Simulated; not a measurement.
Cost and result by functional for the surface energy of the (10-10) surface of hexagonal (lonsdaleite) Ge in its 1x1 cell, outermost plane spacing 1.17 Å in the ideal cut, in the program (plane waves, PAW). Single points on the PBE structure, on one kind of machine; costs are rough ratios of the slab run's core time (references not counted) to the cheapest single point. r2SCAN's cost holds its higher cutoff (500 against 420 eV). Differences are taken against r2SCAN for comparison alone: no measured value is at hand, so the table doesn't rank accuracy.

Set-up: 16 atoms, 11.7 Å thick at the start; mesh 6x4x1; 0.025 eV smearing; dipole correction on; all atoms relaxed; start symmetry kept, larger cells not searched; no spin (no spin-polarised run to compare, though such a face may carry moments), no spin-orbit, no U. The slab shows no gap on its mesh. These notes are the PBE run's.

```json
[
 {"functional": "RPBE", "relative cost": "1", "surface energy (J/m²)": "0.83", "less r2SCAN (J/m²)": "-0.20"},
 {"functional": "LDA", "relative cost": "1", "surface energy (J/m²)": "1.03", "less r2SCAN (J/m²)": "-0.01"},
 {"functional": "PBEsol", "relative cost": "1", "surface energy (J/m²)": "0.98", "less r2SCAN (J/m²)": "-0.05"},
 {"functional": "r2SCAN", "relative cost": "2", "surface energy (J/m²)": "1.03", "less r2SCAN (J/m²)": "0.00"},
 {"functional": "PBE (the relaxed run's value)", "relative cost": "–", "surface energy (J/m²)": "0.90", "less r2SCAN (J/m²)": "-0.13"}
]
```

The values span 0.20 J/m², while the single points' costs differ by a factor of roughly 2. Differences are of unrounded values.

The program is a code for electronic structure.
